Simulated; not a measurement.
Gd, pressure series

Base system: Gd in the hcp (Mg type) structure (space group P6_3/mmc, No. 194; a = 3.648 Å, c = 5.834 Å; ferromagnetic).

Cell and atoms are relaxed at each pressure.

Level of theory: PBE, scalar-relativistic without spin-orbit coupling, earlier PAW set.

```tsv
change	c/a ratio	volume per atom
base	1.599	33.62 Å³
pressure −2 GPa	1.601	35.94 Å³
pressure −1 GPa	1.600	34.69 Å³
pressure 1.8 GPa	1.599	…
pressure 4.2 GPa	1.600	30.24 Å³
```

Q: Complete the table.

A: 
- pressure 1.8 GPa, volume per atom: 32.00 Å³

Other magnetic orders, which the real material may have, were not ruled out. The state of the 4f shell was not checked for lower solutions. Load acts through the strain it causes; cell and atoms are relaxed under it. Stability against distortions was not tested.
